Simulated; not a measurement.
Functionals compared on H on the 1x1 (100) surface of monoclinic HfO2 (cut with top plane 2 O), one in a 1x1 cell, started at the site 'bridge O-O (span 5.3 Å)', in the program (plane waves, PAW). The structure was relaxed with PBE; the other rows are single points on it, each with its references at the same level. Cutoff 420 eV (500 eV for r2SCAN). The points keep PBE's geometry, so the relaxation of a polaron and the settling of charge on one site are left out.

Host crystal: monoclinic HfO2, with a band gap (PBE, scalar-relativistic without spin-orbit coupling).

Model: 25-atom slab, 9.3 Å thick at the start under the adsorbate (thin: gaps and levels are the slab's own), 4x4x1 mesh, Fermi-Dirac 0.01 eV, dipole correction, 12 atoms held, the rest relaxed; no symmetry held; spin-polarised, no spin-orbit, no U, no dispersion correction. The starting moment vanished. With H the slab has an odd number of electrons and no moment, so it is metallic under all three functionals. At the end it is bonded to O. In PBE it is, or lies within 0.03 eV of, the lowest of the starts that converged. These notes are the PBE run's. RPBE: The program's check for a lower electronic state was not made. r2SCAN: The program's check for a lower electronic state was not made. Adsorption energies are against ½ H2(g). A negative adsorption energy means that the adsorbate is more stable on the surface than in its reference.

| functional | adsorption energy (eV) | highest filled level below the top vacuum level (eV) | magnetic moment of the cell (μB) | rough cost of the single point |
|---|---|---|---|---|
| PBE | 1.02 | 2.48 | 0.00 | – |
| RPBE | 1.23 | 2.30 | 0.00 | around 9 core-minutes (rough) |
| r2SCAN | … | … | 0.00 | very roughly 17 core-minutes |

Problem. Fill in the missing entries.

Solution. 
- r2SCAN, adsorption energy (eV): 1.17
- r2SCAN, highest filled level below the top vacuum level (eV): 2.39

The program is a quantum-chemistry and plane-wave code.
